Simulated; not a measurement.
How far PBE and PBEsol part for Ba, tensor shear ε_xy = +0.97 %

Start from Ba in the bcc (W type) structure (space group Im-3m, No. 229; a = 5.024 Å; relaxed with 0.1 eV smearing). Axes: x, y, z lie along the cube axes.

(Cell as relaxed with PBE.)

Levels (PAW): PBE (420 eV, scalar-relativistic without spin-orbit coupling); PBEsol (420 eV, no SOC).

Each level relaxes its own structure.

```
base                      PBE    PBEsol
-------------------  --------  --------
volume per atom      63.41 Å³  58.22 Å³
lattice parameter a   5.024 Å   4.883 Å
band gap                 zero      zero
```

One thing is altered: tensor shear ε_xy = +0.97 % (engineering shear γ = 0.0194), atoms relaxed at fixed cell.

| quantity | PBE | PBEsol |
|---|---|---|
| shortest interatomic distance | 4.323 Å | 4.202 Å |
| stress (xx, yy, zz, yz, xz, xy; compression positive) | (0.00, 0.00, 0.01, 0.00, 0.00, -0.20) GPa | (0.00, 0.00, 0.01, 0.00, 0.00, -0.22) GPa |
| energy relative to the base (free energy F) | +0.8 meV/atom | +0.8 meV/atom |

PBE's shortest interatomic distance lies 0.121 Å above PBEsol's (2.9 %); the xy shear stress is somewhat larger in size with PBEsol, and the energies relative to the base agree to the digits shown. Neither level is exact; PBEsol is the comparison here, not a measurement.

The cells carry an imposed strain or load. No phonon test of stability was made. The base started in Cmcm and relaxed to Im-3m at this level.
